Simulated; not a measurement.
**Step by step: formation energy of V_Mo in Mo (bcc, Im-3m)**

This concerns the formation energy of V_Mo in Mo (bcc, Im-3m). Reaction: 53 Mo (bcc) → cell A.

A: a supercell of 54 sites of Mo (bcc, Im-3m) with one empty Mo site amid 8 Mo; spin state with PBE: run without spin.

Setting: static, neutral cells (PAW) whose structures rest at the PBE level. The program runs with its PAW set soft_1. Other levels take these structures. The lattices are those relaxed with PBE, so at other levels the solids can be strained. Larger cells are relaxed from a start prepared with the learned potential CHGNet, on a coarser mesh till forces fall under 0.03 eV/Å, which some starts already meet. Space groups of crystals are read within 0.01 Å. Mesh and cell size may move defect energies by 0.1 eV or more. Cell A has symmetry Pm-3m within 0.02 Å and got no random move, so less symmetric positions, which may lie lower, weren't tried.

Total energies of the cells in eV, at zero smearing width. They compare only within one column; the weights balance every element.

| cell | atoms | weight | PBE+D3(BJ) |
|---|---|---|---|
| A: Mo:V_Mo | 53 | +1 | -262704.94839 |
| Mo (bcc) | 54 | −53/54 | -267665.29059 |

PBE+D3(BJ): (-262704.94839) − 53/54 × (-267665.29059) = 3.578 eV. The D3(BJ) term raises this value well above that of PBE alone. Its pairwise attraction leaves out the screening by the metal's electrons, so it is doubtful in a bulk metal.

What follows from the PBE+D3(BJ) value: With the reservoirs of the reaction as written, and without entropy terms or charged states, the share of sites that hold the defect in equilibrium would at this level be exp(−3.58 eV/k_BT) = 9.1×10^-19 at 1000 K.
